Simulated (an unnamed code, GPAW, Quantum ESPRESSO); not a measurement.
# One structure in several programs: Mg₂Ge (Fm-3m, 3 atoms in the cell)

Self-consistent single point.

```xyz
3
Lattice="0.0000 3.2024 3.2024 3.2024 0.0000 3.2024 3.2024 3.2024 0.0000" Properties=species:S:1:pos:R:3 pbc="T T T"
Mg     4.8037     4.8037     4.8037
Mg     1.6012     1.6012     1.6012
Ge     0.0000     0.0000     0.0000
```

All programs got the same cell, k-point mesh and kind of occupations (in the unnamed code's words: kpoints.mp_grid.grid = 6 6 6; scf.occupations.method = fermi_dirac; scf.occupations.width = 0.136 eV); potentials, basis and cutoffs are each program's usual ones.

| code | model | pressure (GPa) | cutoff |
|---|---|---|---|
| GPAW | PBE, GPAW PAW datasets PBE (gpaw-data 1.0.1) | 0.43 | 800 eV |
| Quantum ESPRESSO | PBE, PseudoDojo standard norm-conserving (PBE) pseudopotentials | 0.39 | 85 Ry |
| unnamed code | PBE, default PAW files | 0.31 | default |

The spread over the programs that give each value: pressure within 0.12 GPa.

The starting cell comes from a database of computed structures (which also holds hypothetical and non-ambient phases and stackings), without a prior relaxation at this level. Its lattice was rescaled by a random factor within 2.5 % of one.

### Question
Why do the programs differ, and what cannot be compared?

### Answer
Differences of this kind can come from the potentials, where these differ, and from what each basis and cutoff leave unconverged. The valence holds different numbers of electrons (GPAW 24, Quantum ESPRESSO 34, the unnamed code 34). The zero of total energies and Fermi levels follows the potentials and each program's conventions, so they are not compared here. The unnamed code's pressure is given at a fixed set of plane waves, as the other plane-wave codes print theirs.

Left out of this page: ABINIT and FLEUR (with a known weakness of the program); CP2K and SIESTA (unsound by tests on forces, stress, charge or solver warnings); Elk (not drawn, or without a comparable value).

Keys are those of the unnamed code.
